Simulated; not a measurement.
# Pulling apart 3C silicon carbide on a (110) plane

A periodic column of 16 atoms of 3C silicon carbide on a (110) plane, 12.4 Å high with a cross-section of 13.57 Å², is opened rigidly by δ between two planes (CSi and CSi) that lie 1.55 Å apart in the crystal; no atom relaxes. E is the energy per area over the closed crystal. It reaches 7.33 J/m² at δ = 3.5 Å and 7.360 J/m² at 7 Å, which is taken as W, the work of separation into unrelaxed faces. Rose's binding relation, made for metals, has E = W·[1 - (1 + t)·exp(-t)] with t = δ/λ, so each row gives a t, and t should be a line through zero in δ. At large t a small error in W moves t much: 1 % in W is about 0.05 at t = 3. Computed with PBE (plane waves to 420 eV, PAW). All rows share a 9×6×3 k mesh and Fermi-Dirac smearing of 0.05 eV (energies taken to zero smearing), without spin polarisation or spin-orbit coupling.

| δ (Å) | t | E (J/m²) |
|---|---|---|
| 0.30 | 0.56 | 0.809 |
| 0.45 | 0.85 | 1.543 |
| 0.60 | 1.14 | 2.336 |
| 0.80 | 1.55 | 3.373 |
| 1.00 | 1.97 | 4.310 |
| 1.70 | ? | ? |

Fit t against δ with a straight line, and predict the withheld value at δ = 1.70.

With u = δ - 0.63, the rows have u = -0.33000, -0.18000, -0.03000, 0.17000, 0.37000. Means: u 0, t 1.214. About the means, the sum of products is 0.62040 and the sum of squares of u is 0.30800; the slope is their ratio. Least squares gives t = 1.214 + 2.014·u. Residuals (row less fit): 0.011, -0.001, -0.014, -0.006, 0.011; standard error 0.012 (degrees of freedom: 3). The slope gives λ = 0.50 Å, and the line's value at δ = 0 is -0.05, where the relation has zero. The relation's largest opening stress is W/(e·λ) = 7.360/(2.718 × 0.50) × 10 = 54 GPa; the steepest step between computed openings has 53 GPa. At the withheld row, u = 1.07000, so t = 1.214 + 2.014 × 1.07000 = 3.369. The calculation gives 3.56, 0.191 above the prediction (6.4 % of the range of t with the withheld row counted). The row lies outside the fitted rows, so this is an extrapolation.

 Openings of 0.15, 1.3, 2.2 and 2.8 Å were run too and aren't shown. Only series are tabulated where E rises all the way to W of 0.6 J/m² or more and the shown t lie near a line through zero, so the table doesn't show how often the relation holds.

In energy, the predicted t means E = 7.360 × [1 - (1 + 3.37)·exp(-3.37)] = 6.25 J/m², against 6.40 J/m² from the run.

Each row is one calculation, so residuals can be the form's limits or numerical noise.
